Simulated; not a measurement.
Adsorption energy and surface dipole of Br on the 1x1 (10-10) surface of wurtzite ZnO (cut with top plane O + Zn), one in a 2x1 cell, started at the site 'bridge Zn-Zn (span 3.3 Å)', worked from the runs' numbers; total energies count from the potentials' own zero.

Host crystal: wurtzite ZnO, with a band gap (PBE, scalar-relativistic without spin-orbit coupling).

Level of theory: RPBE, at the PBE geometry (plane waves to 420 eV, PAW).

Model: 33-atom slab, 9.4 Å thick at the start under the adsorbate (thin: gaps and levels are the slab's own), 3x4x1 mesh, Fermi-Dirac 0.01 eV, dipole correction, single point; on the structure that PBE left under its start's symmetry; spin-polarised, ending with about 0.7 μB a cell, a value that depends on the mesh; orders that need a larger cell were not tried, no spin-orbit, no U, no dispersion correction. The slab shows no gap over 0.04 eV on its mesh. At the end it is bonded to 2 Zn. In PBE it is, or lies within 0.03 eV of, the lowest of the starts that converged; the order may differ at this level.

| quantity | value |
|---|---|
| slab with the adsorbate | -65090.306 eV |
| clean slab, same cell and mesh | -62300.776 eV |
| reference, ½ Br2(g) | -2789.475 eV |
| area of the cell | 34.72 Å² |
| change of the step from the bottom to the top vacuum level | 1.180 eV |

Task: What is the adsorption energy against this reference?

Result: E(slab + adsorbate) − E(slab) − E(reference) = -0.06 eV, so in this state the adsorbate is more stable than in the reference, at a coverage of 2.88 a nm².

Task: What dipole does adsorption add to the slab along the outward normal (Helmholtz relation, ε₀ = 0.005526 e/(V·Å))?

Result: p = −ε₀·A·ΔV = -0.226 e·Å = -1.09 D; its negative end points to the vacuum, which raises the vacuum level.
